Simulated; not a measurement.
```
CELL_PARAMETERS angstrom
      3.12506     0.00000     0.00000
      0.00000     3.12506     0.00000
      0.00000     0.00000    26.37024
ATOMIC_POSITIONS crystal
  Zn 0.00000 0.00000 0.00403
  O  0.50000 0.50000 0.99859
  Zn 0.50000 0.50000 0.08376
  O  0.00000 0.00000 0.08232
  Zn 0.00000 0.00000 0.16460
  O  0.50000 0.50000 0.16378
  Zn 0.50000 0.50000 0.24473
  O  0.00000 0.00000 0.24554
  Zn 0.00000 0.00000 0.32557
  O  0.50000 0.50000 0.32701
  Zn 0.50000 0.50000 0.40529
  O  0.00000 0.00000 0.41074
  Ta 0.00000 0.00000 0.49586
  N  0.50000 0.50000 0.48582
  Ta 0.50000 0.50000 0.57154
  N  0.00000 0.00000 0.58177
  Ta 0.00000 0.00000 0.66690
  N  0.50000 0.50000 0.65660
  Ta 0.50000 0.50000 0.74243
  N  0.00000 0.00000 0.75272
  Ta 0.00000 0.00000 0.83779
  N  0.50000 0.50000 0.82756
  Ta 0.50000 0.50000 0.91347
  N  0.00000 0.00000 0.92351
```

The numbers are results of PBE (plane waves to 420 eV, PAW), not measurements. Scalar-relativistic, without spin–orbit coupling; the runs are not spin-polarised. Its k-point mesh 12×12×2, Fermi–Dirac width 0.05 eV.

**Question.** This cell holds two materials in layers. Name them, and give its band alignment.

**Answer.** A (001) superlattice of 6 layers of ZnO and 6 of TaN (both in the rock salt type), in-plane lattice that of TaN; the cell holds Zn6O6Ta6N6 (ZnO and TaN held in this type, which need not be the stable form). TaN is a metal, and the hole barrier is from the valence band edge of the ZnO layer up to its Fermi level. PBE gives bulk ZnO on this lattice a gap of only 0.59 eV, less than this barrier, so the Fermi level lies in ZnO's conduction band: there is no barrier for electrons, which spill into the ZnO, and the value holds for these thin layers at this level, not for a junction of thick ones.
```
Quantity                                                                               Result
----------------------------------------------------------------------  ---------------------
strain of bulk ZnO held on this lattice, in plane and along the normal  +2.07 %, then -2.47 %
hole barrier (PBE)                                                                    2.18 eV
```
